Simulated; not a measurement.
## CuI, response to strain

The reference is CuI in the wurtzite structure (space group P6_3mc, No. 186; a = 4.1870 Å, c = 6.8978 Å). Axes: x lies along a and z along c of the hexagonal cell.

Strains are applied to the cell and any free atomic positions relax.

Calculations: PBEsol, PAW, 420 eV (without spin-orbit coupling).

Candidates:
(a) uniaxial strain ε_yy = +3.86 %
(b) uniaxial strain ε_yy = +2.49 %
(c) tensor shear ε_yz = −1.19 %
(d) uniaxial strain ε_xx = +5.81 %

Notes on the quantities. energy relative to the base: free energy F.

Q: Order them by energy relative to the base, highest first.

A: (d) uniaxial strain ε_xx = +5.81 % (+18 meV/atom), (a) uniaxial strain ε_yy = +3.86 % (+8.4 meV/atom), (b) uniaxial strain ε_yy = +2.49 % (+3.5 meV/atom), (c) tensor shear ε_yz = −1.19 % (+0.6 meV/atom)

No phonon test of stability was made. All final runs are without spin polarisation. This is not the structure that CuI has at room temperature and ambient pressure.
